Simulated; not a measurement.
**One base run on InSe (P1, 8 atoms in the cell) and variants with one or two settings moved**

```
CELL_PARAMETERS angstrom
      4.04173     0.00000     0.00000
     -2.02087     3.50024     0.00000
      0.00000     0.00000    17.42844
ATOMIC_POSITIONS crystal
  In 0.33481 0.67156 0.33215
  In 0.66117 0.34304 0.67026
  In 0.67210 0.32651 0.83006
  In 0.35205 0.67836 0.16712
  Se 0.32778 0.65560 0.59438
  Se 0.66664 0.34037 0.40118
  Se 0.65976 0.31351 0.09720
  Se 0.32569 0.67105 0.90765
```

Base run A: HSE06, PAW files made with PBE, self-consistent single point.

Its settings: basis.ecutwfc = 420 eV; kpoints.mp_grid.grid = 3 3 1; hamiltonian.xc = hse06; hamiltonian.pseudopotentials = {kind: paw} (the program's default PAW files); scf.occupations.method = fermi_dirac; scf.occupations.width = 0.01 eV.

The starting cell comes from a database of computed structures (which also holds hypothetical and non-ambient phases and stackings), without a prior relaxation at this level. Its atoms were displaced at random from the sites of space group no. 194. The program's pressure includes its estimate of the finite-basis (Pulay) stress.

ΔF is the free energy per atom less that of run A. A dash stands where there is no value to compare (another energy zero or no entropy term, no result, no spin, no clean gap, or a mesh too coarse for one). Total energies depend on the potentials, the functional and any Hubbard or dispersion term, so they are compared only between runs that share all of them.

Run C samples the zone at a single k-point, far too few for so small a cell, and the mesh of run D is too coarse as well: what they change against A is mesh error. No mesh denser than 3 3 1 was run, so the pressures of the other runs aren't shown to be converged either, and a small shift in pressure between functionals may come partly from the mesh.

Run A gave: pressure (GPa) 0.43; largest force (eV/Å) 0.980; gap on the mesh (eV) 1.229; k-points 5.

Runs:
- B: hamiltonian.xc: hse06 → pbe0 [PBE0]
- C: kpoints.mp_grid.grid: 3 3 1 → 1 1 1
- D: kpoints.mp_grid.grid: 3 3 1 → 2 2 1
- E: scf.convergence.dr2_threshold: default (1e-07 eV) → 1e-05 eV
- F: scf.exx.singularity: default → regularized
- G: scf.mixing.algorithm: default (the program chose MSR1) → broyden; scf.mixing.beta: default → 0.7
- H: scf.mixing.preconditioner: default (the program chose none) → kerker; scf.mixing.q_tf: default → 3

Task: What does run B change against A?

Result: The pressure goes from 0.43 to 0.27 GPa, the largest force hardly changes (0.980 to 0.981 eV/Å) and the gap on the mesh goes from 1.229 to 1.873 eV.

Task: What does run C change against A?

Result: The free energy rises by 2.68 eV/atom, the pressure goes from 0.43 to 17.29 GPa, the largest force goes from 0.980 to 3.025 eV/Å and the gap on the mesh goes from 1.229 to 1.164 eV.

Task: What does run D change against A?

Result: The free energy goes up by 231 meV/atom, the pressure goes from 0.43 to 1.86 GPa, the largest force goes from 0.980 to 1.112 eV/Å and the gap on the mesh moves little (1.229 to 1.228 eV).

```
run  ΔF (meV/atom)  pressure (GPa)  largest force (eV/Å)  gap on the mesh (eV)  k-points
---  -------------  --------------  --------------------  --------------------  --------
A             0.00            0.43                 0.980                 1.229         5
B                –            0.27                 0.981                 1.873         5
C           2675.3           17.29                 3.025                 1.164         1
D            230.5            1.86                 1.112                 1.228         4
E             0.00            0.43                 0.980                 1.229         5
F                –            0.41                 0.980                 1.231         5
G             0.00            0.43                 0.980                 1.229         5
H             0.00            0.43                 0.980                 1.229         5
```

Left out of this page: 1 run of the series held back from this collection.

Keys are those of the program.
